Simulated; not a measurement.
CsPbBr3, response to strain

The parent structure is CsPbBr$_{3}$ in the cubic perovskite structure (space group Pm-3m, No. 221).

```
CsPbBr3
1.0
    5.87207     0.00000     0.00000
    0.00000     5.87207     0.00000
    0.00000     0.00000     5.87207
Cs Pb Br
1 1 3
Direct
  0.00000   0.00000   0.00000
  0.50000   0.50000   0.50000
  0.50000   0.00000   0.50000
  0.00000   0.50000   0.50000
  0.50000   0.50000   0.00000
```

Strains are applied to the cell and any free atomic positions relax.

Method: PBEsol, PAW, 420 eV (without spin-orbit coupling).

Notes on the quantities. electron mass: degenerate bands, along [100]; energy relative to the base: free energy F.

| change | electron mass | pressure | energy relative to the base | band gap | hole mass |
|---|---|---|---|---|---|
| base | 0.077, 0.74, 0.74 mₑ (at R) | 0.00 GPa | 0 meV/atom | 1.43 eV | 0.13 mₑ (at R) |
| isotropic strain +0.60 % | 0.080, 0.76, 0.76 mₑ (at R) | -0.37 GPa | +0.9 meV/atom | 1.50 eV | 0.14 mₑ (at R) |
| isotropic strain +1.20 % | 0.083, 0.78, 0.78 mₑ (at R) | -0.71 GPa | +3.4 meV/atom | 1.57 eV | 0.15 mₑ (at R) |
| isotropic strain +1.80 % | 0.086, 0.80, 0.80 mₑ (at R) | -1.01 GPa | +7.4 meV/atom | 1.64 eV | 0.16 mₑ (at R) |
| isotropic strain +2.40 % | 0.088, 0.82, 0.82 mₑ (at R) | -1.29 GPa | +13 meV/atom | 1.70 eV | 0.17 mₑ (at R) |
| isotropic strain +3.00 % | … | … | … | … | … |

Task: Complete the table.

Result: 
- isotropic strain +3.00 %, electron mass: 0.091, 0.84, 0.84 mₑ (at R)
- isotropic strain +3.00 %, pressure: -1.54 GPa
- isotropic strain +3.00 %, energy relative to the base: +20 meV/atom
- isotropic strain +3.00 %, band gap: 1.76 eV
- isotropic strain +3.00 %, hole mass: 0.18 mₑ (at R)

Spin-orbit coupling, missing from the scalar runs, can matter with Pb. Masses are band curvatures over ±0.01 Å⁻¹ around the edge. Stability against distortions was not tested. Many cubic perovskites are stable only at high temperature; tilts and polar distortions were not tested. This is not the structure that CsPbBr3 has at room temperature and ambient pressure.
